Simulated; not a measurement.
**GaBiN₂ (model structure, started from the ScAlN2 type, P3m1, No. 156, 4 atoms in the cell): band gap by level of theory**

No measured value is used here.

```tsv
level (code)	value (eV)
LDA	0.00
PBE+SOC	0.00
PBEsol+SOC	0.00
r²SCAN+SOC	0.00
HSE06	0.18
```

Computed values are for a static lattice. Spin–orbit coupling is included only where a level's name says +SOC; with heavier elements it mostly lowers gaps and can invert bands. A gap of zero means that the bands touch or overlap; how far they overlap is not shown.  HSE06: PBE has no gap here, and a hybrid on a coarse mesh can open a false one. HSE06: the gap is read on the k mesh or supercell of the run alone and can be too large. Values are at the PBEsol cell. Cutoffs and k meshes differ between the levels. The program's density-functional and Hartree–Fock values are scalar-relativistic unless marked +SOC, with PAW data made under PBE.

A model structure was made by putting elements into a prototype or built by hand; it is no filed structure, need not be a known phase, and can be a saddle point held by its symmetry.

The program is a quantum-chemistry and plane-wave code.
